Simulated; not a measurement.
Start of a relaxation of PbI2 on PbI2 (PbI2 octahedral (1T)):

```xyz
6
Lattice="4.5500 0.0000 0.0000 -2.2750 3.9404 0.0000 0.0000 0.0000 28.5800" Properties=species:S:1:pos:R:3 pbc="T T T"
I      2.2750     1.3135     9.0000
Pb     0.0000     0.0000    10.8700
I      0.0000     2.6270    12.7400
I      0.0000     0.0000    15.8400
Pb     0.0000     2.6270    17.7100
I      2.2750     1.3135    19.5800
```

These are PBE (plane waves to 420 eV, PAW) values and carry that method's errors. Scalar-relativistic, without spin–orbit coupling. Its k-point mesh 9×9×1, Fermi–Dirac width 0.01 eV. A dipole correction is on.

Without a dispersion term the force test is met over a range of spacings. Held fixed: the whole cell; free forces relaxed under 0.012 eV/Å.

### Question
What does it relax into, and how much energy is released?

### Answer
The energy falls by 0.096 eV, and the end has space group P-3m1, which the start had and the run cannot lower; the largest move of an atom within the cell is 0.660 Å (I1).

```xyz
6
Lattice="4.5500 0.0000 0.0000 -2.2750 3.9404 0.0000 0.0000 0.0000 28.5800" Properties=species:S:1:pos:R:3 pbc="T T T"
I      2.2750     1.3135     8.3396
Pb     0.0000     0.0000    10.2669
I      0.0000     2.6270    12.1946
I      0.0000     0.0000    16.3854
Pb     0.0000     2.6270    18.3132
I      2.2750     1.3135    20.2404
```
